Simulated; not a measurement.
# Fe interstitial in silicon

All values below come from PBE, PAW (plane waves to 420 eV). A 2×2×2 supercell of 64 sites was used; the energies come from a 2×2×2 shifted sampling of its zone. Site at the start: void with 6Si nearest. Charged cells carry a point-charge image correction with potential alignment at far atoms. Dielectric constants: PBE linear response of the host. Host gap at this level: 0.61 eV. Finite-size and sampling errors can reach tenths of an eV here. The semilocal functional narrows the gap, so deep levels can fall outside it. Spin–orbit coupling is left out, and no Hubbard U is applied to the open shells. Each state is the lowest found from its start.

Formation energies E_f are given with the Fermi level at the valence-band maximum. Chemical conditions: impurity bounded by its compound with the host (Δμ(Fe) = -1.33 eV, bounded by FeSi2 (Cmce); only phases computed here count, gases as isolated molecules at 0 K). Reference phases: Fe: bcc Fe, ferromagnetic.

The name describes the start; the neighbours show where the added atom ended.

| charge | moment (μB) | point group | largest move off a lattice site (Å) | neighbours of the added atom at the end (Å) | image correction with alignment (eV) | E_f, impurity bounded by its compound with the host (eV) | above the lowest spin state (eV) |
|---|---|---|---|---|---|---|---|
| +2† | 2.0 | – | 0.10 | Si 2.34, Si 2.34, Si 2.35, Si 2.35, Si 2.35, Si 2.35 | 0.78 | – | 0.00 |
| +2† | not spin-polarised | – | 0.09 | Si 2.31, Si 2.32, Si 2.32, Si 2.32, Si 2.32, Si 2.32 | 0.75 | – | 0.45 |
| +1† | 3.0 | – | 0.09 | Si 2.35, Si 2.35, Si 2.35, Si 2.35, Si 2.35, Si 2.35 | 0.31 | – | 0.00 |
| +1† | 3.0 | – | 0.09 | Si 2.35, Si 2.35, Si 2.35, Si 2.35, Si 2.35, Si 2.35 | 0.31 | – | 0.00 |
| 0 | 2.0 | near D3d | 0.10 | Si 2.30, Si 2.30, Si 2.35, Si 2.35, Si 2.35, Si 2.36 | 0.00 | 3.25 | 0.00 |
| 0† | not spin-polarised | – | 0.14 | Si 2.29, Si 2.31, Si 2.31, Si 2.32, Si 2.38, Si 2.38, Si 3.05 | 0.00 | 3.76 | 0.51 |
| −1† | 1.0 | – | 0.06 | Si 2.32, Si 2.32, Si 2.32, Si 2.32, Si 2.32, Si 2.33 | -0.08 | – | 0.00 |

† Not settled in this cell, so no level is given: charge +2: a level filled in part, carriers not clearly localised, level within 0.1 eV of a band edge or past it; charge +1: carriers not clearly localised; charge −1: carriers not clearly localised, level within 0.1 eV of a band edge or past it.

Point groups are those of the whole cell at tolerances of 0.03 and 0.1 Å ("near" where only the looser one holds); none is given for unsettled states.

Starting moments that weren't kept: charge +2 began with 4 μB and ended with 2.0; charge +1 began with 1 μB and ended with 3.0.

Not the lowest form: the same atoms on another site or from another start ended lower, by 0.44 eV at charge +2; by 0.39 eV at charge +1; by 0.58 eV at charge 0; by 0.39 eV at charge −1. In that lower form the iron sits in the void with 4Si nearest. The site here, with 6Si nearest, is the usual saddle point for iron's hops between such voids, and a relaxation started there can stay by near-symmetry, so these values aren't those of the stable interstitial.
